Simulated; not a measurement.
Data:

```
CELL_PARAMETERS angstrom
      3.96467     0.00000     0.00000
      1.98234     3.43351     0.00000
      1.98234    -1.14450     3.15122
ATOMIC_POSITIONS crystal
  P  0.49751 0.25124 0.75373
  Al 0.00249 0.99876 0.99627
```

No spin polarisation.

Method: DFT with PBE, PAW potentials and a 420 eV plane-wave cutoff, no spin-orbit coupling. Settings: 10×10×10 k-points, 0.05 eV Fermi–Dirac smearing.

Q: Predict the hole mass, band gap, pressure and smallest direct gap.

A: The hole mass comes out as 0.14 mₑ out of plane, 1.2 mₑ in plane (at Γ). The band gap comes out as 1.53 eV and the pressure (mean of the normal stresses, compression positive) is -2.09 GPa. The smallest direct gap comes out as 2.69 eV.

The cells carry an imposed strain or load. Masses are band curvatures over ±0.01 Å⁻¹ around the edge. No phonon test of stability was made. The cell was made from AlP in the zinc blende structure (space group F-43m, No. 216) by this change: biaxial strain +1.80 %, plane normal [111], relaxed out of plane.
